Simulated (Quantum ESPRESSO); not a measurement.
Output of a Quantum ESPRESSO run (abridged):

```
     G-vector sticks info
     --------------------
     sticks:   dense  smooth     PW     G-vecs:    dense   smooth      PW
     Sum         439     361    109                30335    21799    3675

     bravais-lattice index     =            4
     lattice parameter (alat)  =       5.7022  a.u.
     unit-cell volume          =     635.7673 (a.u.)^3
     number of atoms/cell      =           11
     number of atomic types    =            3
     number of electrons       =        72.00
     number of Kohn-Sham states=           43
     kinetic-energy cutoff     =      40.0000  Ry
     charge density cutoff     =     200.0000  Ry
     scf convergence threshold =      1.0E-09
     mixing beta               =       0.3000
     number of iterations used =            8  plain     mixing
     Exchange-correlation= SLA  PW   PSX  PSC
                           (   1   4  10   8   0   0   0)

     crystal axes: (cart. coord. in units of alat)
               a(1) = (   1.000000   0.000000   0.000000 )
               a(2) = (  -0.500000   0.866025   0.000000 )
               a(3) = (   0.000000   0.000000   3.959595 )

     reciprocal axes: (cart. coord. in units 2 pi/alat)
               b(1) = (  1.000000  0.577350 -0.000000 )
               b(2) = (  0.000000  1.154701  0.000000 )
               b(3) = (  0.000000 -0.000000  0.252551 )

     ./mg_pbesol_v1.4.uspp.F.UPF
     Pseudo is Ultrasoft, Zval = 10.0
     Using radial grid of  821 points,  7 beta functions with:
     Q(r) pseudized with  8 coefficients,  rinner =    1.200   1.200   1.200
                                                       1.200   1.200

     ./h_pbesol_v1.4.uspp.F.UPF
     Pseudo is Ultrasoft, Zval =  1.0
     Using radial grid of  615 points,  2 beta functions with:
     Q(r) pseudized with  8 coefficients,  rinner =    0.700

     ./o_pbesol_v1.2.uspp.F.UPF
     Pseudo is Ultrasoft + core correction, Zval =  6.0
     Using radial grid of  737 points,  5 beta functions with:
     Q(r) pseudized with  8 coefficients,  rinner =    0.900   0.900   0.900
                                                       0.900   0.900

     atomic species   valence    mass     pseudopotential
     Mg               10.00    24.30500     Mg( 1.00)
     H                 1.00     1.00800     H ( 1.00)
     O                 6.00    15.99900     O ( 1.00)

     12 Sym. Ops., with inversion, found

   Cartesian axes

     site n.     atom                  positions (alat units)
         1        Mg     tau(   1) = (   0.0000000   0.5773503   0.3988500  )
         2        Mg     tau(   2) = (   0.5000000   0.2886751   3.5607453  )
         3        Mg     tau(   3) = (   0.0000000   0.0000000   1.2015392  )
         4        Mg     tau(   4) = (   0.0000000   0.0000000   2.7580561  )
         5        H      tau(   5) = (   0.5000000   0.2886751   2.0875382  )
         6        H      tau(   6) = (   0.0000000   0.5773503   1.8720571  )
         7        O      tau(   7) = (   0.0000000   0.5773503   3.1601530  )
         8        O      tau(   8) = (   0.5000000   0.2886751   0.7994423  )
         9        O      tau(   9) = (   0.0000000   0.5773503   1.5533096  )
        10        O      tau(  10) = (   0.5000000   0.2886751   2.4062857  )
        11        O      tau(  11) = (   0.0000000   0.0000000   0.0000000  )

     number of k points=    16  Gaussian smearing, width (Ry)=  0.0007
                       cart. coord. in units 2pi/alat
        k(    1) = (   0.0000000   0.0000000   0.0000000), wk =   0.0204082
        k(    2) = (   0.0000000   0.0000000  -0.1262755), wk =   0.0204082
        k(    3) = (   0.0000000   0.1649572   0.0000000), wk =   0.1224490
   [... 13 lines left out ...]

     Dense  grid:    30335 G-vectors     FFT dimensions: (  25,  25, 108)

     Smooth grid:    21799 G-vectors     FFT dimensions: (  24,  24,  96)

     Initial potential from superposition of free atoms

     starting charge      70.7991, renormalised to      72.0000

     Self-consistent Calculation

     iteration #  1     ecut=    40.00 Ry     beta= 0.30
     Davidson diagonalization with overlap
     ethr =  1.00E-02,  avg # of iterations =  5.6

     total energy              =    -664.86927800 Ry
     estimated scf accuracy    <       1.75136466 Ry

     iteration #  2     ecut=    40.00 Ry     beta= 0.30
     Davidson diagonalization with overlap
     ethr =  2.43E-03,  avg # of iterations =  2.3

     total energy              =    -665.02821427 Ry
     estimated scf accuracy    <       0.15974258 Ry

     iteration #  3     ecut=    40.00 Ry     beta= 0.30
     Davidson diagonalization with overlap
     ethr =  2.22E-04,  avg # of iterations =  7.1

     total energy              =    -665.02811265 Ry
     estimated scf accuracy    <       0.04136921 Ry

   [... 6 blocks of this kind left out ...]

     iteration # 10     ecut=    40.00 Ry     beta= 0.30
     Davidson diagonalization with overlap
     ethr =  1.15E-10,  avg # of iterations =  2.0

     total energy              =    -665.03104943 Ry
     estimated scf accuracy    <       0.00000002 Ry

     iteration # 11     ecut=    40.00 Ry     beta= 0.30
     Davidson diagonalization with overlap
     ethr =  2.84E-11,  avg # of iterations =  2.0

     End of self-consistent calculation

          k = 0.0000 0.0000 0.0000 (  2697 PWs)   bands (ev):

   -65.6178 -65.6132 -65.5788 -65.5788 -32.6365 -32.5989 -32.5646 -32.5646
   -32.5598 -32.5598 -32.5555 -32.5494 -32.5344 -32.5344 -32.5344 -32.5344
   -12.6224 -11.8303 -10.5437 -10.0263  -9.5926  -0.8926   0.4978   2.6984
     4.1048   5.2347   5.2347   5.3649   5.3649   5.7533   5.7533   5.8291
     6.0147   6.0147   6.2171   6.2171  10.5507  12.1646  12.8171  13.7785
    14.5762  17.9863  18.5637

          k = 0.0000 0.0000-0.1263 (  2698 PWs)   bands (ev):

   -65.6178 -65.6132 -65.5788 -65.5788 -32.6365 -32.5989 -32.5646 -32.5646
   -32.5598 -32.5598 -32.5554 -32.5495 -32.5344 -32.5344 -32.5344 -32.5344
   -12.6218 -11.8331 -10.5223 -10.0627  -9.5751  -0.9129   0.5633   2.5407
     4.3349   5.2291   5.2291   5.3764   5.3764   5.6789   5.7372   5.7372
     6.0318   6.0318   6.2101   6.2101  10.9178  11.4881  13.2806  13.6794
    14.5918  17.8609  18.3484

   [... 14 blocks of this kind left out ...]

     the Fermi energy is     8.1160 ev

!    total energy              =    -665.03104948 Ry
     estimated scf accuracy    <          6.5E-10 Ry
     smearing contrib. (-TS)   =      -0.00000000 Ry
     internal energy E=F+TS    =    -665.03104948 Ry

     The total energy is F=E-TS. E is the sum of the following terms:
     one-electron contribution =    -451.57029481 Ry
     hartree contribution      =     246.09015758 Ry
     xc contribution           =    -105.01108049 Ry
     ewald contribution        =    -354.53983177 Ry

     convergence has been achieved in  11 iterations

     Forces acting on atoms (cartesian axes, Ry/au):

     atom    1 type  1   force =     0.00000000    0.00000000    0.00137773
     atom    2 type  1   force =     0.00000000    0.00000000   -0.00137773
     atom    3 type  1   force =     0.00000000    0.00000000    0.00097370
     atom    4 type  1   force =     0.00000000   -0.00000000   -0.00097370
     atom    5 type  2   force =     0.00000000    0.00000000   -0.04261866
     atom    6 type  2   force =    -0.00000000   -0.00000000    0.04261866
     atom    7 type  3   force =     0.00000000   -0.00000000   -0.00007528
     atom    8 type  3   force =     0.00000000    0.00000000    0.00007528
     atom    9 type  3   force =    -0.00000000   -0.00000000   -0.03924615
     atom   10 type  3   force =     0.00000000    0.00000000    0.03924615
     atom   11 type  3   force =     0.00000000   -0.00000000    0.00000000

     Total force =     0.081969     Total SCF correction =     0.000083

          total   stress  (Ry/bohr**3)                   (kbar)     P=       24.94
   0.00009679   0.00000000   0.00000000           14.24        0.00        0.00
   0.00000000   0.00009679  -0.00000000            0.00       14.24       -0.00
   0.00000000  -0.00000000   0.00031503            0.00       -0.00       46.34

   JOB DONE.
```

Problem. Write an input that gives this output.

Solution. Other spellings and defaults could give the same log, and not every line can be read from it. The input that was run (DFT, PBEsol, plane waves, GBRV 1.5 ultrasoft (PBESOL) pseudopotentials):

```fortran
&control
    calculation = 'scf',
    prefix = 'Mg4H2O5',
    outdir = './tmp',
    pseudo_dir = './',
    tprnfor = .true.,
    tstress = .true.,
/
&system
    ibrav = 4,
    A = 3.01744980,
    C = 11.94788000,
    nat = 11,
    ntyp = 3,
    ecutwfc = 40,
    ecutrho = 200,
    occupations = 'smearing',
    smearing = 'gauss',
    degauss = 0.000734986,
/
&electrons
    conv_thr = 1.0d-9,
    mixing_beta = 0.3,
/
ATOMIC_SPECIES
Mg    24.3050  mg_pbesol_v1.4.uspp.F.UPF
H      1.0080  h_pbesol_v1.4.uspp.F.UPF
O     15.9990  o_pbesol_v1.2.uspp.F.UPF
ATOMIC_POSITIONS angstrom
Mg    0.00000000    1.74212545    1.20350995
Mg    1.50872490    0.87106273   10.74437005
Mg    0.00000000    0.00000000    3.62558419
Mg    0.00000000    0.00000000    8.32229581
H     1.50872490    0.87106273    6.29904181
H     0.00000000    1.74212545    5.64883818
O     0.00000000    1.74212545    9.53560303
O     1.50872490    0.87106273    2.41227697
O     0.00000000    1.74212545    4.68703385
O     1.50872490    0.87106273    7.26084616
O     0.00000000    0.00000000    0.00000000
K_POINTS automatic
7 7 2  0 0 0
```

The starting cell comes from a database of computed structures (which also holds hypothetical and non-ambient phases and stackings), without a prior relaxation at this level. Forces in this geometry exceed 1 eV/Å.
